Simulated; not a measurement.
Worked example: self-consistent single point of Fe3Ge (I4mm, 4 atoms in the cell) in the unnamed code.

Method: PBEsol, default PAW files made with PBE (plane waves; the unnamed code).

```
Fe3Ge
1.0
    0.00000     2.86696     2.86696
    2.86696     0.00000     2.86696
    2.86696     2.86696     0.00000
Fe Ge
3 1
Direct
  0.50872   0.50872   0.49128
  0.25000   0.25000   0.25000
  0.75000   0.75000   0.75000
  0.00000   0.00000   0.00000
```
Moments meant for the start (each program seeds them in its own way; μB, in the order of the atoms Fe Fe Fe Ge): 4.0 4.0 4.0 0.0.

Reference input (self-consistent single point, DFT, PBEsol, plane waves, default PAW files made with PBE): basis.ecutwfc = 420 eV; kpoints.mp_grid.grid = 5 5 5; hamiltonian.xc = pbesol; hamiltonian.pseudopotentials = {kind: paw} (the program's default PAW files); magnetization.spin_polarized = true; scf.occupations.method = gaussian; scf.occupations.width = 0.1 eV. This run's input differs from it in these lines:

Unnamed-code input:
```diff
@@ -11,3 +11,3 @@
 basis:
-  ecutwfc: 420.0
+  ecutwfc: 1010.0
 kpoints:
```

Output, abridged:

```
SCF iter   1: F=—  HF=-17600.595552 eV  |F-HF|=—  |Δ(HF+E_count)|=         —  Δρ=1.98e-1 (↑1.98e-1 ↓1.14e-1)  dr2=3.19e0  dr2_m=1.01e1  M=6.384 μB ∫|m|=6.658 μB  β_m=0.30  ethr=3.10e-3  ⟨swp⟩=6.6  Hψ=5638  notcnv=0  defer=9
Mixer restart at iter 1: flushing history
all-band conjugate gradients solve this SCF's bands
preconditioner: auto → Kerker (q_TF=auto, 2.856 Å⁻¹)
   [... lines left out ...]
SCF iter  15: F=—  HF=-17600.587993 eV  |F-HF|=—  |Δ(HF+E_count)|=   2.70e-9  Δρ=5.77e-6 (↑2.14e-6 ↓5.77e-6)  dr2=2.29e-8  dr2_m=1.81e-9  M=5.868 μB ∫|m|=6.233 μB  β_m=0.99  ethr=6.63e-11  ⟨swp⟩=2.6  Hψ=2531  notcnv=0  defer=153
SCF iter  16: F=-17600.587993 eV  HF=-17600.587993 eV  |F-HF|=8.26e-8  |Δ(HF+E_count)|=   8.56e-9  Δρ=9.78e-6 (↑3.71e-6 ↓9.78e-6)  dr2=8.87e-8  dr2_m=4.66e-9  M=5.868 μB ∫|m|=6.233 μB  ethr=3.69e-11  ⟨swp⟩=7.0  Hψ=6393  notcnv=0
SCF 1 converged in 16 iterations: F = -17600.587993 eV  dr2 = 8.87e-8
Magnetization: 5.8677 μB (33.9339 up, 28.0661 down)
Absolute magnetization: 6.2332 μB (∫|ρ↑−ρ↓|, with the PAW one-centre terms)
Spin contamination: 0.0853 ħ² per cell (⟨S²⟩ above its minimum at these occupations)
Per-site moments (μB) at R_I (Å): [(2.5379173993449595, 1.0124113922338238), (1.7191284479842444, 1.012411392233824), (1.719128447984247, 1.0124113922338238), (-0.047488876462193894, 1.0241791145779986)]
Free energy (F): -17600.587993 eV
Internal energy: -17600.565999 eV  (E = F + TS)
E sigma→0 (E₀):  -17600.576996 eV
Entropy (-TS):   -0.021994 eV (-5.499 meV/atom)
Fermi energy:    18.266937 eV
--- Forces (eV/Å), atoms counted from 1 ---
  atom   1  Fe     0.00000000     0.00000000    -0.34408683
  atom   2  Fe     0.00000000     0.00000000     0.14717536
   [... lines left out ...]
  atom   4  Ge    -0.00000000     0.00000000     0.04975543
--- Stress (GPa, compression-positive) ---
       -8.391282       0.000000      -0.000000
        0.000000      -8.391282       0.000000
       -0.000000      -0.000000      -8.410419
  P = ⅓ Tr σ = -8.3977 GPa (-83.977 kbar)
  The stress holds the Pulay correction. Without it, at fixed plane waves, as pw.x and ABINIT print it: P = -8.4005 GPa
```

The run converged in 16 iterations. Against the reference run the free energy goes down by 2.7 meV/atom, the pressure hardly changes (-8.39 to -8.40 GPa), the largest force stays at 0.344 eV/Å and the size of the net moment stays at 1.47 μB/atom.

The starting cell comes from a database of computed structures (which also holds hypothetical and non-ambient phases and stackings), without a prior relaxation at this level. Its lattice was rescaled by up to half a per cent. One atom was moved a little off its site on purpose. The magnetic order is the one reached from the typed start; others were not searched systematically. The unnamed code's pressure includes its estimate of the finite-basis (Pulay) stress.

Cost on one core of a shared machine: roughly 40 s.
